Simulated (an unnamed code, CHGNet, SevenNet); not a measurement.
MgSe (P6₃mc, No. 186, 4 atoms in the cell; start mp-1018040; a measured phase of this formula has another space group): c axis length by level of theory

No measured value is used here.

| level (code) | value (Å) |
|---|---|
| CHGNet-r²SCAN | 6.874 |
| SevenNet-0 | 6.916 |
| LDA (unnamed code) | … |
| PBE (unnamed code) | … |
| PBEsol (unnamed code) | 6.785 |
| PBE-D3(BJ) (unnamed code) | … |
| PBE-D4 (unnamed code) | 6.786 |
| r²SCAN (unnamed code) | 6.815 |
| r²SCAN+rVV10 (unnamed code) | 6.791 |

**Question.** Some entries are withheld; supply them.

**Answer.** 
- LDA (unnamed code), value (Å): 6.718
- PBE (unnamed code), value (Å): 6.865
- PBE-D3(BJ) (unnamed code), value (Å): 6.770

CHGNet-r²SCAN, SevenNet-0, PBE, PBE-D3(BJ), PBE-D4: the relaxation could not lower the start's symmetry, so the cell can be a saddle point above a distorted one. Cutoffs differ between the levels. The unnamed code's density-functional and Hartree–Fock values are scalar-relativistic unless marked +SOC, with PAW data made under PBE.

Machine-learned potentials (CHGNet-r²SCAN, SevenNet-0) are trained on DFT data: a solid inside that data is no test of them.

A start named mp-… is a Materials Project structure, which need not be a measured phase.
